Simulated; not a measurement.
A calculation on antifluorite Li2Te returned lattice constant a 6.445 Å, bulk modulus 27.1 GPa.

For reference: lattice constant a 6.517 Å (measured, temperature not stated, no zero-point or thermal correction; as tabulated in Syrotyuk et al. (2015), arXiv:1510.06546).

Question: Which level of theory produced these numbers?
A. LDA
B. r²SCAN+SOC
C. PBEsol+SOC
D. Hartree–Fock

Answer: C, PBEsol+SOC

The others give: Hartree–Fock 6.692 Å, 24.0 GPa; LDA 6.344 Å, 29.7 GPa; r²SCAN+SOC 6.513 Å, 26.7 GPa.

Unless a cell is named, each level is at its own relaxed cell (Hartree–Fock 24.97, LDA 21.28, PBEsol+SOC 22.31, r²SCAN+SOC 23.02 Å³/atom).

The program's density-functional and Hartree–Fock values are scalar-relativistic unless marked +SOC, with PAW data made under PBE.
